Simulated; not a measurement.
# Lattice parameter a of Be (Im-3m, No. 229, 1 atom in the cell; start mp-20; high-temperature phase) at several levels of theory

No measured value is used here.

```tsv
level (code)	value (Å)
LDA	2.461
PBE	2.500
PBEsol	2.492
PBE-D3(BJ)	2.448
r²SCAN	2.500
r²SCAN+rVV10	2.499
```

LDA, PBE, PBEsol, PBE-D3(BJ), r²SCAN, r²SCAN+rVV10: the relaxation could not lower the start's symmetry, so the cell can be a saddle point above a distorted one. Cutoffs differ between the levels. The program's density-functional and Hartree–Fock values are scalar-relativistic unless marked +SOC, with PAW data made under PBE.

A start named mp-… is a Materials Project structure, which need not be a measured phase.

The program is a quantum-chemistry and plane-wave code.
